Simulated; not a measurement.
A structure of arsenene on arsenene (facing atoms over hollows or bridges; arsenene a predicted or substrate-bound sheet, here free) off equilibrium:

```xyz
4
Lattice="3.5718 0.0000 0.0000 -1.7859 3.0933 0.0000 0.0000 0.0000 24.3500" Properties=species:S:1:pos:R:3 pbc="T T T"
As     0.0000     2.0622     9.0000
As     1.7859     1.0311    10.4000
As     0.0000     0.0000    13.9500
As     1.7859     1.0311    15.3500
```

Calculation: PBE+D3(BJ) (plane waves to 420 eV, PAW). Scalar-relativistic, without spin–orbit coupling. Its k-point mesh 9×9×1, Fermi–Dirac width 0.01 eV. A dipole correction is on.

Question: What forces act on the atoms (eV/Å, in the order given)?

Answer: 
```
atom     Fx     Fy      Fz
----  -----  -----  ------
As1   0.000  0.000   0.070
As2   0.000  0.000   0.039
As3   0.000  0.000  -0.048
As4   0.000  0.000  -0.062
```
